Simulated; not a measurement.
Seebeck coefficient of heavily doped n-type Al2O3 (R-3c)

Al₂O₃ (R-3c), n-type; conventional cell a = b = 4.774 Å, c = 13.015 Å, α = β = 90.00°, γ = 120.00°. Method: PBEsol, rigid bands (plane waves, PAW, scalar-relativistic). Geometry: cell and atoms relaxed with PBEsol. Sums run over bands interpolated from the self-consistent mesh; computed gap 6.03 eV. |S| is the size of the Seebeck coefficient, averaged over directions. Temperature 300 K; every row lies over 1.5 times the effective density of states N_c. For a degenerate gas in one parabolic band with a constant relaxation time, |S| = π²k_B²T·m*/(eħ²(3π²n)^(2/3)), a line through zero in x = (n/10¹⁹ cm⁻³)^(-2/3) with slope 650 μV/K × m*/mₑ.

```
electron density (cm⁻³)      x  |S| (μV/K)
-----------------------  -----  ----------
1e19                     1.000           ?
3e19                     0.481         109
1e20                     0.215          54
3e20                     0.104          27
1e21                     0.046          13
```

The 4 complete rows are fitted with a straight line, |S| against x. With u = x - 0.21, the rows have u = 0.27100, 0.00500, -0.10600, -0.16400. Means: u 0.0015000, |S| 50.8. About the means, the sum of products is 24.511 and the sum of squares of u is 0.11159; the slope is their ratio. Least squares gives |S| = 50.4 + 219.6·u. Residuals (row less fit): -0.9, 2.5, -0.1, -1.4; standard error 2.1 (degrees of freedom: 2). The slope gives m* ≈ 219.6/650 = 0.34 mₑ, and the line's value at x = 0 is 4 μV/K, where the simple form has zero.

What does the fit predict for |S| at x = 1.000, and how far is the calculated value from it?

u = 0.79000, so |S| = 50.4 + 219.6 × 0.79000 = 223.9 μV/K. The calculation gives 183 μV/K, 40.9 μV/K below the prediction (24.1 % of the range of |S| in the table). The row lies outside the fitted rows, so this is an extrapolation. From the scatter of the fitted rows alone, a prediction at this place has a standard error of 5.5 μV/K, so the miss is 7.4 times that.

 The withheld row is the least degenerate, at 1.6 times N_c. From the dilute limit the run's density-of-states mass is 0.40 mₑ. Within a few times N_c even one parabolic band lies under the degenerate line, which lowers the slope and lifts the intercept; non-parabolic bands and further valleys enter both too. Series that bend far from a line aren't tabulated. Rigid bands with a gap fixed in temperature, one relaxation time for all states and one kind of carrier; polarons and phonon drag are left out, and so is whether such doping can be reached. Spin-orbit coupling is left out.
